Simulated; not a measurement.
**Nb, response to strain**

Start from Nb in the bcc (W type) structure (space group Im-3m, No. 229).

```xyz
1
Lattice="-1.6513 1.6513 1.6513 1.6513 -1.6513 1.6513 1.6513 1.6513 -1.6513" Properties=species:S:1:pos:R:3 pbc="T T T"
Nb     0.0000     0.0000     0.0000
```

Cartesian axes are those of the cell as printed.

Strains are applied to the cell and any free atomic positions relax; under stress the whole cell relaxes.

Calculations: r2SCAN, scalar-relativistic without spin-orbit coupling.

Notes on the quantities. energy relative to the base: free energy F.

```json
[
 {"change": "base", "shortest interatomic distance": "2.860 Å", "energy relative to the base": "0 meV/atom"},
 {"change": "isotropic strain −3.13 %", "shortest interatomic distance": "2.771 Å", "energy relative to the base": "+94 meV/atom"},
 {"change": "uniaxial strain ε_xx = +0.42 %", "shortest interatomic distance": "[?]", "energy relative to the base": "+0.2 meV/atom"},
 {"change": "uniaxial strain ε_yy = −1.42 %", "shortest interatomic distance": "2.847 Å", "energy relative to the base": "+2.9 meV/atom"},
 {"change": "uniaxial strain ε_yy = −0.63 %", "shortest interatomic distance": "2.854 Å", "energy relative to the base": "+0.6 meV/atom"},
 {"change": "uniaxial stress, 8 GPa compression along x", "shortest interatomic distance": "2.854 Å", "energy relative to the base": "+28 meV/atom"},
 {"change": "tensor shear ε_xz = −0.51 %", "shortest interatomic distance": "2.851 Å", "energy relative to the base": "+0.1 meV/atom"},
 {"change": "uniaxial stress, 0.5 GPa tension along z", "shortest interatomic distance": "2.861 Å", "energy relative to the base": "+0.1 meV/atom"},
 {"change": "uniaxial stress, 8 GPa tension along x", "shortest interatomic distance": "2.881 Å", "energy relative to the base": "+25 meV/atom"},
 {"change": "tensor shear ε_xy = −0.33 %", "shortest interatomic distance": "2.854 Å", "energy relative to the base": "0.0 meV/atom"}
]
```

Q: What belongs in the blanks?

A: 
- uniaxial strain ε_xx = +0.42 %, shortest interatomic distance: 2.864 Å

Without a gap, meshes like the base's 20×20×20 leave anisotropic stresses uncertain by several tenths of a GPa, and small strain energies with them. Beyond what the load breaks, stability against distortions was not tested. All final runs are without spin polarisation.
